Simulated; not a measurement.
A 65-atom cell of B vacancy + 2 H in zinc-blende BN, charge −1, off equilibrium (a step of a relaxation). The numbers are results of PBE, PAW (plane waves to 420 eV), not measurements. 2×2×2 shifted k-points, no spin polarisation. The relaxation began from host sites, with small random moves. Other starts of this defect can end lower.

```
65
Lattice="7.250 0.000 0.000 0.000 0.000 -7.250 0.000 7.250 0.000" Properties=species:S:1:pos:R:3 pbc="T T T"
B     -0.042     1.844    -1.826
B      1.819     1.853    -0.007
B      1.818    -0.026    -1.849
N      0.891     2.709    -0.914
N      0.903     0.911    -2.740
N      2.742     0.916    -0.900
N      2.722     2.719    -2.710
B     -0.003     3.628    -0.004
B     -0.032     5.420    -1.808
B      1.780     5.426    -0.005
B      1.823     3.630    -1.820
N      0.962     6.281    -0.959
N      0.922     4.530    -2.752
N      2.718     4.515    -0.921
N      2.713     6.343    -2.743
B     -0.010     0.038    -3.615
B     -0.032     1.827    -5.429
B      1.805     1.807    -3.610
B      1.783    -0.023    -5.411
N      0.907     2.752    -4.529
N      0.923     0.961    -6.264
N      2.731     0.924    -4.531
N      2.704     2.731    -6.335
B      0.010     3.623    -3.629
B     -0.018     5.472    -5.448
B      1.828     5.430    -3.614
B      1.817     3.631    -5.451
N      0.918     6.355    -4.543
N      0.916     4.532    -6.363
N      2.726     4.536    -4.536
N      2.714     6.353    -6.350
B      3.591     0.001     0.018
B      3.617     1.808    -1.798
B      5.428     1.782     0.002
B      5.459     0.010    -1.795
N      4.532     2.732    -0.902
N      4.508     0.895    -2.732
N      6.291     0.957    -0.962
N      6.364     2.725    -2.724
B      3.603     3.642    -0.003
B      3.648     5.443    -1.819
B      5.396     5.476     0.013
B      5.425     3.626    -1.792
N      4.539     6.333    -0.907
N      4.534     4.527    -2.724
N      6.354     4.522    -0.920
N      6.339     6.358    -2.710
B      3.638     0.007    -3.624
B      3.614     1.809    -5.409
B      5.433     1.825    -3.611
B      5.406    -0.004    -5.455
N      4.523     2.724    -4.527
N      4.557     0.913    -6.341
N      6.349     0.919    -4.523
N      6.337     2.725    -6.321
B      3.621     3.625    -3.617
B      3.627     5.431    -5.452
B      5.445     5.434    -3.628
B      5.443     3.632    -5.426
N      4.522     6.365    -4.531
N      4.515     4.541    -6.331
N      6.325     4.513    -4.515
N      6.301     6.302    -6.304
H      0.294    -0.351    -0.358
H      0.277     0.367     0.363
```

### Question
Which atoms (counted from 1) feel the largest forces, and how much energy is released by the end of this relaxation?

### Answer

| atom | Fx | Fy | Fz | size (eV/Å) |
|---|---|---|---|---|
| H64 | 0.16 | -2.45 | -2.53 | 3.52 |
| H65 | -0.08 | 2.41 | 2.42 | 3.41 |
| B42 | 2.00 | -0.28 | 0.89 | 2.21 |
| B51 | 1.92 | -0.72 | -0.22 | 2.06 |
| B1 | -0.09 | -1.65 | 1.10 | 1.98 |
| N53 | -1.89 | -0.14 | 0.21 | 1.91 |
Relaxation lowers the energy by 1.28 eV.
